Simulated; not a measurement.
**Cs on the Br site in orthorhombic CsPbBr3**

Computed with PBE, PAW (plane waves to 420 eV). Cell: 80 sites, 2×1×2 repeats of a cell of 20 atoms; final energies on a 1×2×1 shifted mesh. Site at the start: the Br(2) site. Charged cells carry a point-charge image correction with potential alignment at far atoms. Dielectric constants: PBE linear response of the host. Host gap at this level: 2.12 eV. Finite-size and sampling errors can reach tenths of an eV here.  Spin–orbit coupling is left out, which matters for these heavy elements. Each state is the lowest found from its start.

In at least one state atoms left their starting sites on relaxation (a large move, or an atom on the emptied site), so the name describes the start.

Charges with a result: +4, +3, +2, +1, 0. Others weren't obtained, and one of them could lie lower, also by skipping a charge.

```
charge         moment (μB)  point group  largest move off a lattice site (Å)  image correction with alignment (eV)
------  ------------------  -----------  -----------------------------------  ------------------------------------
+4*     not spin-polarised           C1                                 1.32                                     –
+3*               quenched            –                                 1.32                                     –
+2      not spin-polarised           C1                                 1.35                                  0.35
+1†                    1.0            –                                 1.93                                  0.15
0       not spin-polarised           C1                                 3.22                                  0.00
```

* At this level the carrier isn't localised at the defect: at charge +4 holes occupy the valence band; at charge +3 holes occupy the valence band. Such a state is shallow or no state of the defect, and this cell gives it no level.

† Not settled in this cell, so no level is given: charge +1: carriers not clearly localised.

Point groups are those of the whole cell at tolerances of 0.03 and 0.1 Å ("near" where only the looser one holds); none is given for unsettled states.

Starting moments that weren't kept: charge +3 began with 1 μB and ended with 0.0.

Flagged in the runs: a doubtful potential alignment, a host whose relaxation on this sampling wasn't shown to rest, a strain field that reaches the edge of the cell.
